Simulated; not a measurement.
The complex Cu vacancy + Zn on the Cu site in fcc Cu (the Cu site; Cu 2.57 Å away) and its isolated parts, neutral cells.

Method: PBE, PAW (plane waves to 420 eV). Set-up: 32-site cell; 6×6×6 shifted k-points; no Hubbard U; convergence with cell size not tested; the relaxation kept the symmetry of the starting site.

```csv
defect,charge,"E_f, elements as references (eV)"
Cu vacancy,0,1.11
Zn on the Cu site,0,-0.25
```

**Question.** Is the neutral complex bound in this cell, and by how much?

**Answer.** The complex has charge 0 and E_f = 0.75 eV: 1.11 + -0.25 − (0.75) = 0.11 eV, so it is weakly bound in this cell; larger cells could shift so small a value.
